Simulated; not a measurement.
## The (10-10) surface of wurtzite ZnO in its 1x1 cell (cut with top plane O + Zn, bottom plane O + Zn), outermost plane spacing 0.95 Å in the ideal cut

Level of theory: HSE06, at the PBE geometry (plane waves to 420 eV, PAW).

Slab: 20 atoms, O10Zn10, 12.3 Å thick at the start; k 5x3x1, smearing 0.025 eV, dipole-corrected; single point; on the structure that PBE left under its start's symmetry; no spin, no spin-orbit, no U.

```
Quantity                                                                                              Value
-------------------------------------------------------------------  --------------------------------------
surface energy (mean of both faces)                                                               0.94 J/m²
ionisation potential (bulk valence edge below the top vacuum level)                                 7.11 eV
electron affinity (the ionisation potential less the bulk band gap)                                 4.67 eV
cost                                                                 about 17 core-minutes (a rough figure)
```
